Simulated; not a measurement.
OH on monolayer 1H WS2, one in a 3x3 cell, started at the site 'top S'

Level of theory: r2SCAN, at the PBE geometry and the start's symmetry (plane waves to 500 eV, PAW).

Slab: 29 atoms; k 2x2x1, smearing 0.01 eV, dipole-corrected; single point; no symmetry held, on the structure that PBE left; spin-polarised, ending with about 1.0 μB a cell; orders that need a larger cell were not tried, no spin-orbit, no U, no dispersion correction. The program's check for a lower electronic state was not made. At the end it is bonded to S. In PBE it is, or lies within 0.03 eV of, the lowest of the starts that converged; the order may differ at this level.

- adsorption energy against H2O(g) − ½ H2(g) at the same level: 2.62 eV
- change of the step from the bottom to the top vacuum level, against the clean slab: 0.061 eV
- height of the binding atom over the mean of the host atoms within 0.3 Å of the top one: 1.890 Å
- magnetic moment of the cell: 1.00 μB
- nearest host atoms of the binding atom: S at 1.99 Å, S at 3.21 Å, S at 3.40 Å
- note: in the relaxation the adsorbate left its starting site by 0.6 Å
- cost: about 5 core-minutes (a rough figure)

A negative adsorption energy means that the adsorbate is more stable on the surface than in its reference.
